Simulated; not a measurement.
We consider LuAlO3 (R-3c, No. 167, 10 atoms in the cell; start mp-754435), described by dielectric-dependent PBEsol hybrid (PAW).

Numerical settings: plane-wave cutoff 460 eV, 6×6×6 k mesh, Fermi–Dirac smearing 0.01 eV, exact-exchange fraction 0.234 as found, scalar-relativistic PAW data made under PBE.

Cell (relaxed with PBEsol):

```xyz
10
Lattice="2.6130 1.5086 4.1661 -2.6130 1.5086 4.1661 0.0000 -3.0172 4.1661" Properties=species:S:1:pos:R:3 pbc="T T T"
Lu     0.0000     0.0000     9.3738
Lu     0.0000     0.0000     3.1246
Al     0.0000     0.0000     0.0000
Al     0.0000     0.0000     6.2492
O      1.0855     1.1371     5.2077
O     -1.0855    -1.1371     7.2908
O     -1.5275     0.3716     5.2077
O      1.5275    -0.3716     7.2908
O      0.4420    -1.5086     5.2077
O     -0.4420     1.5086     7.2908
```

Problem. Estimate the band gap that the calculation returns.

Solution. 
- band gap = 7.44 eV (on the SCF k mesh)

Note: cell and atoms aren't relaxed at this level (pressure -3.8 GPa).

Spin–orbit coupling is not included.

A start named mp-… is a Materials Project structure, which need not be a measured phase.

The program is a quantum-chemistry and plane-wave code.
